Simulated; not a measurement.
# PBE-D3(BJ) against r2SCAN+rVV10: InSe, pressure 60 GPa

Take InSe in the beta-GaS type structure (space group P6_3/mmc, No. 194; a = 4.032 Å, c = 16.764 Å; layered, stacked along the Cartesian z axis) as the base.

(Cell as relaxed with PBE-D3(BJ).)

Levels (PAW): PBE-D3(BJ) (420 eV, spin-orbit coupling left out); r2SCAN+rVV10 (500 eV, no spin-orbit coupling).

Each level relaxes its own structure.

```tsv
base	PBE-D3(BJ)	r2SCAN+rVV10
volume per atom	29.50 Å³	29.57 Å³
lattice parameter a	4.032 Å	4.017 Å
band gap	0.37 eV	0.85 eV
```

One thing is altered: cell and atoms relaxed at a pressure of 60 GPa.

```csv
quantity,PBE-D3(BJ),r2SCAN+rVV10
shortest interatomic distance,2.555 Å,…
band gap,zero,…
c/a ratio,6.308,…
```

### Question
Predict the r2SCAN+rVV10 column.

### Answer

- shortest interatomic distance, r2SCAN+rVV10: 2.566 Å
- band gap, r2SCAN+rVV10: zero
- c/a ratio, r2SCAN+rVV10: 6.175

PBE-D3(BJ)'s shortest interatomic distance lies 0.011 Å below r2SCAN+rVV10's (0.4 %); PBE-D3(BJ)'s c/a ratio lies 0.133 above r2SCAN+rVV10's; the two agree on the band gap. Neither level is exact; r2SCAN+rVV10 is the comparison here, not a measurement.

A case with no gap was solved on a k-mesh chosen for an insulator, which is coarse for it. From pressure 60 GPa on, the axis ratios lie over 15 % from the base's, so the cell there is far from its starting form. Load acts through the strain it causes; cell and atoms are relaxed under it. No phonon test of stability was made. No other phases were tried under pressure. The final runs are not spin-polarised.
